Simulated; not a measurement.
Start of a relaxation of (CdS)7/(HgS)7 zinc blende (110) superlattice on Ge (CdS and HgS held in this type, which need not be the stable form) (the substrate's cell is 0.3 % off cubic on its mesh, so the two in-plane strains differ):

```xyz
28
Lattice="4.0776 0.0000 0.0000 0.0000 5.7506 0.0000 0.0000 0.0000 30.3548" Properties=species:S:1:pos:R:3 pbc="T T T"
Cd     0.0000     0.0000     0.0000
S      2.0388     1.4377     0.0000
Cd     2.0388     2.8753     2.1471
S      0.0000     4.3130     2.1471
Cd     0.0000     0.0000     4.2943
S      2.0388     1.4377     4.2943
Cd     2.0388     2.8753     6.4414
S      0.0000     4.3130     6.4414
Cd     0.0000     0.0000     8.5885
S      2.0388     1.4377     8.5885
Cd     2.0388     2.8753    10.7357
S      0.0000     4.3130    10.7357
Cd     0.0000     0.0000    12.8828
S      2.0388     1.4377    12.8828
Hg     2.0388     2.8753    15.0510
S      0.0000     4.3130    15.0510
Hg     0.0000     0.0000    17.2403
S      2.0388     1.4377    17.2403
Hg     2.0388     2.8753    19.4295
S      0.0000     4.3130    19.4295
Hg     0.0000     0.0000    21.6188
S      2.0388     1.4377    21.6188
Hg     2.0388     2.8753    23.8080
S      0.0000     4.3130    23.8080
Hg     0.0000     0.0000    25.9973
S      2.0388     1.4377    25.9973
Hg     2.0388     2.8753    28.1866
S      0.0000     4.3130    28.1866
```

The numbers are results of PBE (plane waves to 420 eV, PAW), not measurements. No spin–orbit coupling. Its k-point mesh 8×6×1, Fermi–Dirac width 0.01 eV.

Held fixed: cell quantities a, b, angles; free forces relaxed under 0.02 eV/Å.

What does it relax into, and how much energy is released?

The energy falls by 0.215 eV, and the end has space group Pmm2, which the start had and the run cannot lower.

```xyz
28
Lattice="4.0776 0.0000 0.0000 0.0000 5.7506 0.0000 0.0000 0.0000 30.4907" Properties=species:S:1:pos:R:3 pbc="T T T"
Cd     0.0000    -0.0411    -0.0070
S      2.0388     1.4668     0.0122
Cd     2.0388     2.8426     2.1629
S      0.0000     4.3517     2.1553
Cd     0.0000    -0.0371     4.3135
S      2.0388     1.4741     4.3153
Cd     2.0388     2.8388     6.4703
S      0.0000     4.3504     6.4703
Cd     0.0000    -0.0371     8.6270
S      2.0388     1.4741     8.6252
Cd     2.0388     2.8426    10.7776
S      0.0000     4.3517    10.7852
Cd     0.0000    -0.0411    12.9475
S      2.0388     1.4668    12.9283
Hg     2.0388     2.8121    15.1144
S      0.0000     4.3725    15.1165
Hg     0.0000    -0.0620    17.3140
S      2.0388     1.4982    17.3172
Hg     2.0388     2.8175    19.5133
S      0.0000     4.3771    19.5169
Hg     0.0000    -0.0559    21.7156
S      2.0388     1.5035    21.7156
Hg     2.0388     2.8175    23.9179
S      0.0000     4.3771    23.9143
Hg     0.0000    -0.0620    26.1172
S      2.0388     1.4982    26.1140
Hg     2.0388     2.8121    28.3168
S      0.0000     4.3725    28.3146
```
